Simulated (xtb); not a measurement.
xtb 6.7.1, GFN2-xTB: Ba(F)(amdMe)(NH3)2 (CC1[N](C)[Ba](<-[NH3])(<-[NH3])([F])<-[N]=1C), 25 atoms. The geometry is a generated start, not checked to be a minimum at this level.

| Quantity | Result |
|---|---|
| run flags | --grad |
| method | GFN2-xTB |
| --acc | 1 (default) |
| --etemp (K) | 300 (default) |
| basis functions | 61 |
| valence electrons | 60 |

```xyz
25

Ba     0.4398     1.2816     0.1689
F      1.0987     3.1695     0.4202
C     -1.6721    -2.3389     0.3804
C     -1.0752    -0.9480     0.3401
N     -0.6309    -0.3775     1.4341
C     -0.7492    -1.0287     2.7083
N     -1.0012    -0.2886    -0.7890
C     -1.5028    -0.8615    -2.0048
H     -1.4640    -2.8692    -0.5446
H     -2.7522    -2.2654     0.5023
H     -1.2663    -2.9136     1.2071
H     -0.4516    -0.3154     3.4761
H     -1.7753    -1.3502     2.9246
H     -0.0913    -1.9059     2.7910
H     -1.4457    -0.1008    -2.7820
H     -0.9074    -1.7233    -2.3367
H     -2.5477    -1.1843    -1.9213
N      3.1802     1.1713     0.9377
H      3.3812     0.8329     1.8717
H      3.0488     2.1757     1.0033
H      3.9933     1.0040     0.3546
N      1.0005     2.4949    -2.3819
H      1.8526     2.3672    -2.9122
H      1.1017     3.3307    -1.8175
H      0.2360     2.6437    -3.0304
```

One run each on 1 thread. Values of broydamp tried: 0.02, 0.05, 0.1, 0.2, 0.4 (default), 0.6, 0.8, 1.

Question: Which value of broydamp needs the fewest SCC iterations, and what happens away from it?

Answer: Fewest SCC iterations, within one of each other: 0.1 with 19, 0.2 with 18, 0.4 (default) with 18. The count rises to 31 at 0.02. All converge to one solution.

| broydamp | SCC iterations | end |
|---|---|---|
| 0.02 | 31 | same solution |
| 0.05 | 24 | same solution |
| 0.1 | 19 | same solution |
| 0.2 | 18 | same solution |
| 0.4 (default) | 18 | same solution |
| 0.6 | 21 | same solution |
| 0.8 | 27 | same solution |
| 1 | 29 | same solution |
